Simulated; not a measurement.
The reference is HfO₂ in the fluorite structure (space group Fm-3m, No. 225; a = 5.098 Å). Axes: x, y, z lie along the cube axes.

Calculations: PBE, no spin-orbit coupling, earlier PAW set.

Base values:

| Quantity | Result |
|---|---|
| Band gap | 3.75 eV |
| Electron mass | 1.2 mₑ along k, 0.74 mₑ across (at X) |

Now apply this change: biaxial strain +0.34 %, plane normal [001], relaxed out of plane (Cartesian); in-plane vectors clamped, the third vector and the atoms free.

What happens to the band gap, out-of-plane strain, electron mass and energy relative to the base?

The band gap falls by 0.05 eV, from 3.75 eV to 3.70 eV; the out-of-plane strain amounts to -0.12 %; the electron mass goes from 1.2 mₑ along k, 0.74 mₑ across (at X) to 1.2 mₑ along k, 0.75 mₑ across (at X); the energy increases by 0.5 meV/atom.

With Hf present, leaving out spin-orbit coupling can change the band edges. Masses are band curvatures over ±0.01 Å⁻¹ around the edge. Along k means along the line from Γ to the band edge. Stability against distortions was not tested. This is not the structure that HfO2 has at room temperature and ambient pressure.
